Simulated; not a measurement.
Results of PBE0 (PAW) for Cu2ZnSnSe4 (I-4, No. 82, 8 atoms in the cell; start mp-1078918; the kesterite structure).

Settings: plane-wave cutoff 500 eV, 6×6×6 k mesh, Fermi–Dirac smearing 0.05 eV, no spin polarisation, scalar-relativistic PAW data made under PBE.

Cell (relaxed with r²SCAN):

```xyz
8
Lattice="-2.8499 2.8499 5.6903 2.8499 -2.8499 5.6903 2.8499 2.8499 -5.6903" Properties=species:S:1:pos:R:3 pbc="T T T"
Zn     0.0000     2.8499     2.8452
Cu     2.8499     0.0000     2.8452
Cu     0.0000     0.0000     0.0000
Sn     0.0000     0.0000     5.6903
Se     1.5207     1.4769     4.2116
Se     4.3268     1.3292     1.4787
Se     1.3292     1.3730    -1.4787
Se    -1.4769     1.5207     7.1691
```

Give the computed band gap.


- band gap: 1.36 eV (on the SCF k mesh)

Note: exact exchange on metals is sensitive to the k mesh and can open a false gap; cell and atoms aren't relaxed at this level (largest force component 0.29 eV/Å, pressure 0.5 GPa).

Spin–orbit coupling is not included.

Cost on a shared machine: around 30 core-minutes (rough).

A start named mp-… is a Materials Project structure, which need not be a measured phase.

The program is an electronic-structure code.
